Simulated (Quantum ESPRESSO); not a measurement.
Input and output of a self-consistent single point for Na (P6_3/mmc, 4 atoms in the cell) (Quantum ESPRESSO).

Computed with PBE, SSSP 1.1.2 precision (PBE) pseudopotentials (plane waves; Quantum ESPRESSO).

The change in words: lattice scaled by 0.98. Reference geometry:
```
Na
1.0
    4.61321     0.00000     0.00000
   -2.30660     3.99516     0.00000
    0.00000     0.00000     8.66013
Na
4
Direct
  0.66667   0.33333   0.75000
  0.33333   0.66667   0.25000
  0.00000   0.00000   0.00000
  0.00000   0.00000   0.50000
```

Reference input (self-consistent single point, DFT, PBE, plane waves, SSSP 1.1.2 precision (PBE) pseudopotentials): ecutwfc = 75 Ry; occupations = smearing; smearing = fd; degauss = 0.0073499 Ry; potentials = {Na: Na_ONCV_PBE-1.0.oncvpsp.upf}; K_POINTS = automatic 6 6 3 0 0 0; conv_thr = 1e-09 Ry; mixing_beta = 0.4. This run's input differs from it in these lines:

```diff
@@ -23,10 +23,10 @@
 CELL_PARAMETERS {angstrom}
-   4.6132099694     0.0000000000     0.0000000000
-  -2.3066049847     3.9951570265     0.0000000000
-   0.0000000000     0.0000000000     8.6601300000
+   4.5209459508     0.0000000000     0.0000000000
+  -2.2604729754     3.9152540426     0.0000000000
+   0.0000000000     0.0000000000     8.4869270000
 ATOMIC_POSITIONS {angstrom}
-Na    2.3066049847    1.3317190088    6.4950975000
-Na    0.0000000000    2.6634380177    2.1650325000
+Na    2.2604729754    1.3050846809    6.3651952500
+Na    0.0000000000    2.6101693617    2.1217317500
 Na    0.0000000000    0.0000000000    0.0000000000
-Na    0.0000000000    0.0000000000    4.3300650000
+Na    0.0000000000    0.0000000000    4.2434635000
 K_POINTS {automatic}
```

Output (repeated stretches shortened):

```
     Self-consistent Calculation

     iteration #  1     ecut=    75.00 Ry     beta= 0.40

     Threshold (ethr) on eigenvalues was too large:
     Diagonalizing with lowered threshold

     total energy              =    -340.75691539 Ry
     estimated scf accuracy    <       0.00409325 Ry

     iteration #  2     ecut=    75.00 Ry     beta= 0.40

     total energy              =    -340.75667394 Ry
     estimated scf accuracy    <       0.00120859 Ry

     iteration #  3     ecut=    75.00 Ry     beta= 0.40

     total energy              =    -340.75676111 Ry
     estimated scf accuracy    <       0.00005521 Ry

   [... 2 blocks of this kind left out ...]

     iteration #  6     ecut=    75.00 Ry     beta= 0.40

     total energy              =    -340.75676858 Ry
     estimated scf accuracy    <       0.00000003 Ry

     iteration #  7     ecut=    75.00 Ry     beta= 0.40
     End of self-consistent calculation

     the Fermi energy is     1.9102 ev

!    total energy              =    -340.75676859 Ry
     estimated scf accuracy    <          9.8E-10 Ry
     smearing contrib. (-TS)   =      -0.00401916 Ry
     internal energy E=F+TS    =    -340.75274943 Ry

     convergence has been achieved in   7 iterations

     Forces acting on atoms (cartesian axes, Ry/au):

     atom    1 type  1   force =     0.00000000   -0.00000000    0.00000000
   [... zero for the other atoms too ...]

     Total force =     0.000000     Total SCF correction =     0.000000

          total   stress  (Ry/bohr**3)                   (kbar)     P=        3.87
  -0.00001096  -0.00000000  -0.00000000           -1.61       -0.00       -0.00
  -0.00000000  -0.00001096  -0.00000000           -0.00       -1.61       -0.00
  -0.00000000  -0.00000000   0.00010077           -0.00       -0.00       14.82

   JOB DONE.
```

The run converged in 7 iterations. Against the reference run the free energy rises by 4.3 meV/atom and the pressure goes from -0.04 to 0.39 GPa. The energy rise is more than the work against these pressures: at a fixed cutoff the smaller cell has fewer plane waves, which adds to it. The 6 × 6 × 3 mesh is also coarse for a metal, so such small energy differences are rough.

The starting cell is a hexagonal structure, not sodium's ambient bcc phase. It comes from a database of computed structures (which also holds hypothetical and non-ambient phases and stackings), without a prior relaxation at this level. For this run, on top of that: lattice scaled by 0.98.

Cost on one core of a shared machine: roughly 30 s.
